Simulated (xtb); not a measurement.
xtb 6.7.1, GFN1-xTB: Sn(Br)2(Me)(OMe) (C[O][Sn]([CH3])([Br])[Br]), 12 atoms. The geometry is a generated start, not checked to be a minimum at this level.

```yaml
method: GFN1-xTB
"--acc": 1 (default)
"--etemp (K)": 300 (default)
detailed input (--input): "none: ANC optimiser, Lindh (1995) Hessian, microcycle=20, maxdispl=1.0, hlow=0.01 (default)"
basis_functions: 54
valence_electrons: 38
```

```xyz
12

C      2.1954    -0.4903    -0.3987
O      1.2838     0.5609    -0.5182
Sn    -0.4757     0.7907     0.4849
C     -2.2031    -0.4066    -0.2907
Br    -0.8492     3.2364     0.1863
Br     0.0209     0.3091     2.9167
H      1.7842    -1.4381    -0.7631
H      2.5582    -0.6182     0.6252
H      3.0482    -0.2169    -1.0287
H     -3.1035     0.1468    -0.0541
H     -2.0655    -0.5014    -1.3610
H     -2.1936    -1.3725     0.2014
```

The structure is relaxed from this start with --opt LEVEL for the levels crude, sloppy, loose, lax, normal, tight, vtight, extreme, once each. Up to the end of the extreme run atoms move by at most 0.84 Å along an axis.

Which level is enough to come within 1 meV of the tightest end point?

normal: 28 cycles against 51, ending 0.77 meV above.

```tsv
level	cycles	energy above the extreme run (meV)	gradient norm (eV/Å)
crude	7	62	0.36
sloppy	19	4.5	0.22
loose	22	1.6	0.084
lax	22	1.6	0.084
normal	28	0.77	0.026
tight	41	0.052	0.0088
vtight	51	under 0.01	0.00069
extreme	51	—	0.00069
```
